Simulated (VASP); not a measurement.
**NaCl: energy against strain**

NaCl (rock salt, Fm-3m, 21.858 Å³/atom and stress up to 0.11 GPa in the relaxed cell, cube axes along x, y and z) under a strain ε along a cube axis (axis z), the other axes held. PBEsol in VASP (plane waves, PAW), 480 eV, 10×10×10 Γ-centred mesh, Gaussian smearing 0.05 eV; ions are relaxed, or left where forces stay under 0.02 eV/Å, within the symmetry of each cell.

Here s stands for strain and y for E less E0.

| strain (%) | E less E0 (meV/atom) |
|---|---|
| -3.00 | ? |
| -1.50 | 1.37 |
| -1.00 | 0.69 |
| -0.50 | 0.24 |
| 0.00 | 0.00 |
| 0.50 | -0.05 |
| 1.00 | 0.09 |
| 1.50 | 0.40 |

Using a parabola, estimate the missing y at s = -3.00 from the other rows, showing the fit.

Least squares gives y = -0.003 - 0.3143·s + 0.3943·s². Residuals (row less fit): 0.014, -0.016, -0.013, 0.003, 0.012, 0.013, -0.013; standard error 0.016 (degrees of freedom: 4). Twice the quadratic coefficient over the volume, 2 × 0.3943 meV × 10⁴ × 0.1602 / 21.858 Å³, is the elastic constant C11 = 58 ± 1 GPa (± standard error of the fit, which holds the terms cut off). The linear term, which puts the minimum at a small stretch, is largely numerical: at a fixed cutoff the plane-wave set changes with the cell, which adds a slope beyond that of the leftover stress. A fully relaxed cell in a converged basis would have no slope at zero strain. At the withheld row, y = -0.003 - 0.3143 × (-3.0) + 0.3943 × (-3.0)² = 4.489 meV/atom. The calculation gives 4.87 meV/atom, 0.381 meV/atom above the prediction (7.7 % of the range of y in the table). The row lies outside the fitted rows, so this is an extrapolation. From the scatter of the fitted rows alone, a prediction at this place has a standard error of 0.063 meV/atom, so the miss is 6.0 times that.

A polynomial of degree 3 through the 12 other runs of the series gives 4.84 there, so most of the miss is curvature that the fit leaves out. Rows are the converged runs of the series near zero and its far end, less any whose ions stayed unrelaxed beside relaxed ones; series whose fitted rows scatter by over a few per cent of the range, as at a crossing or softening among them, aren't shown in this form. Most that stay on the fit to the last digits aren't either.
